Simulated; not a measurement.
## Work function of W(100) slab, unreconstructed by several functionals

All runs by the program (plane waves, PAW, no spin-orbit coupling): 9 layers on the in-plane lattice of PBE, ions relaxed at each level.

```csv
level,work function (eV),rough cost against PBE (one kind of shared host)
LDA,?,within a factor of 2
PBE,4.10,1
PBEsol,?,within a factor of 2
r2SCAN,4.05,about 2 times
```

Q: Some entries are withheld; supply them.

A: 
- LDA, work function (eV): 4.39
- PBEsol, work function (eV): 4.19

The program is an electronic-structure code.
